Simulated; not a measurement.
Band offsets of CdTe less MgTe at a (111) junction, both in the zinc blende type (MgTe held in this type, which need not be the stable form) on the lattice of CdTe, plain interfaces, from a superlattice of 4 MgTe and 14 CdTe layers relaxed at PBE. Every level ran on that geometry; HSE06 took a coarser mesh for the bulk cells (6×6×2 against PBE's 9×9×3) and the same one for the superlattice.

Values marked by level come from PBE (plane waves to 420 eV, PAW); HSE06 (plane waves to 420 eV, PAW). Geometries and values that name no level are of the first. Spin–orbit coupling is left out; with elements this heavy it can move edges by tenths of an eV. Its k-point mesh 6×6×1, Fermi–Dirac width 0.01 eV. HSE06 ran on meshes of its own (6×6×2, 6×6×1); its edges and gaps are taken over the mesh and over extra points off it, mostly where PBE has its edges.

| level | valence offset (eV) | conduction offset (eV) | alignment |
|---|---|---|---|
| PBE | +0.47 | -1.07 | type I |
| HSE06 edges, PBE line-up | … | … | … |
| HSE06 | … | … | – |

Task: What belongs in the gaps?

Result: 
- HSE06 edges, PBE line-up, valence offset (eV): +0.52
- HSE06 edges, PBE line-up, conduction offset (eV): -1.02
- HSE06 edges, PBE line-up, alignment: type I
- HSE06, valence offset (eV): +0.49
- HSE06, conduction offset (eV): -1.04

Against the last row, PBE's valence offset differs by -0.02 eV and its conduction offset by -0.03 eV (PBE less that row).
